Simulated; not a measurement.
**CaVO3, element substitutions**

Take CaVO3 in the cubic perovskite structure (space group Pm-3m, No. 221; a = 3.754 Å; a cell from a computed database, its experimental status unchecked) as the base.

Each row replaces one element on all its sites; cell and atoms are relaxed.

Method: PBEsol (plane waves to 420 eV, PAW, no spin-orbit coupling).

Candidates:
(a) Ca → Be
(b) O → Te
(c) V → Sb

Base values:

```
Property                         Value
-----------------------------  -------
Shortest interatomic distance  1.877 Å
```

Order them by shortest interatomic distance, highest first.

(b) O → Te (2.629 Å), (c) V → Sb (2.069 Å), (a) Ca → Be (1.838 Å)

Other magnetic orders, which the real material may have, were not ruled out. Whether these cells are dynamically stable was not tested. As relaxed here, BeVO3, CaVTe3 and CaSbO3 are hypothetical phases, not in the database extracts checked. Starting moments died away, wholly or in part, for Ca → Be and the base; another magnetic solution may exist. No Hubbard U is applied, and correlation can decide whether such a compound is a metal. Spin-polarised in the final run: CaVTe3; the other runs are not. An odd electron count without spin: BeVO3, CaVO3 and CaSbO3. Many cubic perovskites are stable only at high temperature; tilts and polar distortions were not tested.

The program is a code for electronic structure.
